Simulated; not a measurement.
Formation energy of the localised charge states of Mg interstitial in metastable polar orthorhombic HfO2 (start: void with 3O nearest, no. 1; 96-site cell, 2×2×2 shifted sampling) against the Fermi level, Hf-rich (Δμ(Mg) = -0.22 eV, bounded by rock-salt MgO; only phases computed here count, gases as isolated molecules at 0 K). All values below come from PBE, PAW (plane waves to 420 eV).

Charges with a result: +2, +1, 0. Others weren't obtained, and one of them could lie lower, also by skipping a charge.

Details: 96-site cell; 2×2×2 shifted k-points; host gap 4.36 eV; charged states image-corrected; no spin–orbit coupling; energies good to tenths of an eV; flagged in the runs: a host whose relaxation on this sampling wasn't shown to rest, a strain field that reaches the edge of the cell.

```csv
E_F − E_VBM (eV),q = +2,q = +1,q = 0
0.00,-2.93,0.94,4.57
0.55,-1.84,1.49,4.57
1.09,-0.75,2.03,4.57
1.64,0.34,2.58,4.57
2.18,1.43,3.12,4.57
2.73,2.52,3.67,4.57
3.27,3.62,4.21,4.57
3.82,4.71,4.76,4.57
4.36,5.80,5.30,4.57
```

Crossings of the lowest lines: (+2/0) at 3.75 eV.
